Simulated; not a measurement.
The parent structure is HfO₂ in the fluorite structure (space group Fm-3m, No. 225; a = 5.098 Å). Axes: x, y, z lie along the cube axes.

Perturbation: uniaxial strain ε_zz = +3.12 %, all other strain components held at zero; the atoms stay on their sites, which symmetry fixes in the strained cell.

Levels (PAW): PBE (420 eV, no SOC); r2SCAN (500 eV, no spin-orbit coupling); HSE06 (420 eV, without spin-orbit coupling); PBE+SOC (420 eV, with spin-orbit coupling).

One geometry, relaxed with PBE, under each level:

| level | band gap | lowest conduction level above the VBM at special points | electron mass | pressure |
|---|---|---|---|---|
| PBE | 3.46 eV | Γ 3.46 eV; X 3.52 eV; M 3.55 eV; S 4.14 eV | 0.42 mₑ along z, 1.2 mₑ across (at Γ) | -7.05 GPa |
| r2SCAN | ___ | ___ | ___ | ___ |
| HSE06 | 5.09 eV | Γ 5.09 eV; X 5.10 eV; M 5.14 eV | – | – |
| PBE+SOC | 3.47 eV | Γ 3.47 eV; X 3.52 eV; M 3.56 eV; S 4.12 eV | 0.43 mₑ along z, 1.2 mₑ across (at Γ) | -7.25 GPa |

Task: Give the withheld r2SCAN results.

Result: 
- r2SCAN, band gap: 3.96 eV
- r2SCAN, lowest conduction level above the VBM at special points: Γ 3.96 eV; X 4.00 eV; M 4.04 eV; S 4.60 eV
- r2SCAN, electron mass: 0.46 mₑ along z, 1.2 mₑ across (at Γ)
- r2SCAN, pressure: -12.99 GPa

Single points use the geometry relaxed with PBE. Their cutoffs differ, which shifts pressures a little. HSE06 gaps are upper bounds (no full band path). Differences between runs with and without spin-orbit coupling are approximate. Spin-orbit coupling hardly changes the PBE gap here. Effective masses come from finite differences of ±0.01 Å⁻¹. Whether these cells are dynamically stable was not tested. This is not the structure that HfO2 has at room temperature and ambient pressure. Labels are those of the standard path for the cell's own space group.
